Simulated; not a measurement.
Take MoS₂ in the 3R-MoS2 type structure (space group R3m, No. 160; layered, stacked along the Cartesian z axis) as the base.

```yaml
crystal:
  lattice:
    - [1.55780, 0.89940, 5.78545]
    - [-1.55780, 0.89940, 5.78545]
    - [0.00000, -1.79879, 5.78545]
  atoms:
    - { symbol: Mo, position: [0.00004, 0.00004, 0.00004] }
    - { symbol: S, position: [0.75647, 0.75647, 0.75647] }
    - { symbol: S, position: [0.57679, 0.57679, 0.57679] }
```

All numbers come from PBEsol-D3(BJ)/PAW, spin-orbit coupling left out.

One change was made to it. Results:

The band gap becomes zero (base: 0.50 eV); the c/a ratio drops by 0.3314, from 5.571 to 5.239; the density grows by 0.915 g/cm³ to 6.38 g/cm³.

Problem. Which change produced these results?
(A) S → Pb
(B) S → Cl
(C) S → P

Solution. C, S → P. For comparison, the c/a ratio in the other runs: S → Cl gives 6.441; S → Pb gives 7.688.

Whether these cells are dynamically stable was not tested. As relaxed here, MoP2, MoCl2 and MoPb2 are hypothetical phases, not in the database extracts checked. No Hubbard U is applied, and correlation can decide whether such a compound is a metal. The final runs are not spin-polarised. MoPb2 changed shape or symmetry markedly on relaxing and may have left the parent's structure type. MoCl2 and MoPb2 have a high density of states at the Fermi level and may be magnetic at this level. A zero or small gap of MoP2 can be the functional's error rather than a property of the material.
